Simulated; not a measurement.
Related cells compared by their band gap.

Cell A: Si (P6₃/mmc), 4 atoms in the cell; this is a structure built by hand that this text hasn't matched to a measured one, k-point mesh 12×12×6 on the run's own vectors.
```xyz
4
Lattice="3.8511 0.0000 0.0000 -1.9256 3.3352 0.0000 0.0000 0.0000 6.3665" Properties=species:S:1:pos:R:3 pbc="T T T"
Si     0.0000     2.2234     3.5841
Si     1.9256     1.1117     0.4009
Si     0.0000     2.2234     5.9657
Si     1.9256     1.1117     2.7824
```

Cell B: Ge (P6₃/mmc), 4 atoms in the cell; this is a structure built by hand that this text hasn't matched to a measured one, k-point mesh 12×12×6 on the run's own vectors.
```yaml
crystal:
  lattice:
    - [4.05773, 0.00000, 0.00000]
    - [-2.02886, 3.51409, 0.00000]
    - [0.00000, 0.00000, 6.69536]
  atoms:
    - { symbol: Ge, position: [0.33333, 0.66667, 0.56285] }
    - { symbol: Ge, position: [0.66667, 0.33333, 0.06285] }
    - { symbol: Ge, position: [0.33333, 0.66667, 0.93715] }
    - { symbol: Ge, position: [0.66667, 0.33333, 0.43715] }
```

Computed with an electronic-structure code (plane waves, PAW), the program's default PAW set, cutoff 500 eV. The structures are at rest with PBE; other levels are single points on them. Neutral cells; Fermi-Dirac smearing of at most 0.05 eV in the solids, energies taken to zero width. The lattices are those relaxed with PBE, so at other levels the solids can be strained. The runs are scalar-relativistic, without spin-orbit coupling. A dispersion term ran beside these levels; it doesn't touch the electrons. Gaps are highest filled to lowest empty Kohn-Sham level on the run's k-point mesh, states of defects and surfaces included; edges off the mesh make the true gap smaller, and under 0.08 eV counts as none; a gap is called direct where the least direct separation is within 0.02 eV of it.

Q: Predict the band gap (eV) of each cell with r2SCAN.

A: 
| cell | r2SCAN |
|---|---|
| A | 0.63 (indirect) |
| B | none |

With r2SCAN the value of A exceeds that of B by 0.63 eV.

The program is a first-principles code.
